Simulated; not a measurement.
BP under load (space group I-4m2), the program with PBE with spin-orbit coupling, rigid bands. Condition of this run: biaxial stress in (001) of 4 GPa (compression positive) (the target of the relaxation). Band gap 1.08 eV, N_c = 2.85e19 cm⁻³ and N_v = 1.33e19 cm⁻³ at 300 K, conductivity masses along z (a = (0.00, 2.24, 2.27) Å; b = (2.24, 0.00, 2.27) Å; c = (2.24, 2.24, 0.00) Å) of 0.242 mₑ (electrons) and 0.325 mₑ (holes). Take k_BT = 0.02585 eV.

**Question.** Find the intrinsic carrier density and the intrinsic Fermi level.

**Answer.** n_i = √(N_c N_v) exp(−E_g/2k_BT) = 1.95e19 × exp(−20.89) = 1.7e10 cm⁻³. The level lies (k_BT/2) ln(N_v/N_c) = -10 meV from mid-gap (positive towards the conduction band). Each 0.1 eV added to the gap lowers n_i by a factor of 6.9.

**Question.** What built-in voltage has an abrupt junction with N_A = 1e17 and N_D = 1e18 cm⁻³, all dopants ionised?

**Answer.** V_bi = E_g/e − (k_BT/e) ln(N_c N_v/(N_A N_D)) = 1.08 − 0.02585 × 8.24 = 0.87 V, for the computed gap.

**Question.** What thermal injection velocity √(2k_BT/πm) limits a ballistic channel along the direction named?

**Answer.** 1.09e7 cm/s for electrons and 9.44e6 cm/s for holes, a ratio of √(m_h/m_e) = 1.16, for dilute carriers.

Rigid bands with the computed gap; masses take one relaxation time for all states. Geometry: cell and atoms relaxed with PBEsol.
